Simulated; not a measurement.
The reference is CsSnBr3 in the cubic perovskite structure (space group Pm-3m, No. 221; a = 5.764 Å).

The change: a hydrostatic pressure of 7 GPa.

Levels (PAW): PBEsol (420 eV, no spin-orbit coupling); r2SCAN (500 eV, scalar-relativistic without spin-orbit coupling).

The geometry is relaxed with PBEsol.

```
Item               Value
---------------  -------
PBEsol pressure  7.0 GPa
```

With r2SCAN at the same geometry, the pressure increases by 1.6 GPa to 8.6 GPa.

Single points use the geometry relaxed with PBEsol. Their cutoffs differ, which shifts pressures a little. Load acts through the strain it causes; cell and atoms are relaxed under it. No phonon test of stability was made. No other phases were tried under pressure. All final runs are without spin polarisation. Many cubic perovskites are stable only at high temperature; tilts and polar distortions were not tested.
